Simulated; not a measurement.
## Step by step: formation energy of Ti2ZnN (P6₃/mmc) from the elements

Consider the formation energy of Ti2ZnN (P6₃/mmc) from the elements. Reaction: Zn (hcp) + 2 Ti (hcp) + 1/2 N2 (gas) → Ti2ZnN (P6₃/mmc). The sign is products less reactants. The value is per atom of the solid.

Ti2ZnN (P6₃/mmc), 8 atoms in the cell; this is a structure built by hand that this text hasn't matched to a measured one; spin state with PBE: run without spin. Conventional cell: a = b = 3.018 Å, c = 13.433 Å, α = β = 90.00°, γ = 120.00°.

The program with PAW potentials; structures come from PBE relaxations, nuclei static, no net charge. The program runs with its default PAW set. Other levels take these structures, unless marked own geometry. A dispersion term (D3(BJ), or D4 for r2SCAN) was computed beside these levels and is taken off wherever the name lacks it.

Total energies of the cells in eV, at zero smearing width. They compare only within one column; the weights balance every element.

```tsv
cell	atoms	weight	PBE	r2SCAN (own geometry)
Ti2ZnN (P6₃/mmc)	8	+1	-17413.01873	-17447.61859
Zn (hcp)	2	−1	-6638.06094	-6651.34255
Ti (hcp)	2	−2	-4999.33129	-5008.73754
N2 (gas)	2	−1	-768.02626	-769.62400
```

PBE: (-17413.01873) − (-6638.06094) − 2 × (-4999.33129) − (-768.02626) = -8.269 eV; dividing by 8 atoms gives -1.03 eV/atom.

r2SCAN (own geometry): (-17447.61859) − (-6651.34255) − 2 × (-5008.73754) − (-769.62400) = -9.177 eV; dividing by 8 atoms gives -1.15 eV/atom.

What follows from the PBE value: A formula unit of Ti2ZnN has 4 atoms, so it forms with -1.0336 × 4 = -4.134 eV, or -398.9 kJ/mol at 96.485 kJ/mol per eV.
